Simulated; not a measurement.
Consider WC (space group P-6m2, No. 187; a = 2.922 Å, c = 2.847 Å).

(Cell as relaxed with PBE.)

Levels (PAW): PBE (420 eV, scalar-relativistic without spin-orbit coupling); PBEsol (420 eV, without spin-orbit coupling).

Each level relaxes its own structure.

```
base                      PBE    PBEsol
-------------------  --------  --------
volume per atom      10.52 Å³  10.29 Å³
lattice parameter a   2.922 Å   2.898 Å
band gap                 zero      zero
```

Modification: a hydrostatic pressure of 0.9 GPa.

| quantity | PBE | PBEsol |
|---|---|---|
| lattice parameter a | 2.919 Å | … |
| band gap | zero | … |
| c/a ratio | 0.975 | … |

Problem. Predict the PBEsol column.

Solution. 
- lattice parameter a, PBEsol: 2.896 Å
- band gap, PBEsol: zero
- c/a ratio, PBEsol: 0.976

PBE's lattice parameter a lies 0.023 Å above PBEsol's (0.8 %); the two agree on the band gap. Neither level is exact; PBEsol is the comparison here, not a measurement.

Load acts through the strain it causes; cell and atoms are relaxed under it. Whether these cells are dynamically stable was not tested. All final runs are without spin polarisation.
